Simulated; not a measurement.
CdS under a change: 1 layer

The reference is CdS in the wurtzite structure (space group P6_3mc, No. 186; a = 4.197 Å, c = 6.830 Å). Axes: x lies along a and z along c of the hexagonal cell.

Now apply this change: a free-standing slab of 1 layer (4 atoms, 4 a layer) is cut normal to the y axis, with 15 Å of vacuum and the in-plane cell held at bulk.

Computed with DFT with PBE, PAW potentials and a 420 eV plane-wave cutoff, no SOC, earlier PAW set. Settings: 8×5×1 k-points, 0.05 eV Fermi–Dirac smearing, for the changed cell.

The layer's space group (with vacuum) is Pmn2_1 (No. 31) and the shortest interatomic distance falls by 0.092 Å (2.566 Å → 2.474 Å). The band gap goes up by 0.86 eV (1.11 eV → 1.97 eV) and the gap character is direct at Γ. The valence-band top at Γ (three highest levels, from the VBM) changes from 0.00, 0.00, -0.04 eV to 0.00, -0.47, -1.18 eV and the thickness between the outermost nuclei is 1.69 Å.

Final structure:

```xyz
4
Lattice="4.1966 0.0000 0.0000 0.0000 6.8302 0.0000 0.0000 0.0000 16.2115" Properties=species:S:1:pos:R:3 pbc="T T T"
Cd     2.0983     3.2618     8.2798
S      2.0983     1.0084     7.2597
Cd     4.1966    -0.1533     7.9316
S      4.1966     4.4235     8.9518
```

No phonon test of stability was made. k-point labels follow each cell's own Brillouin zone.
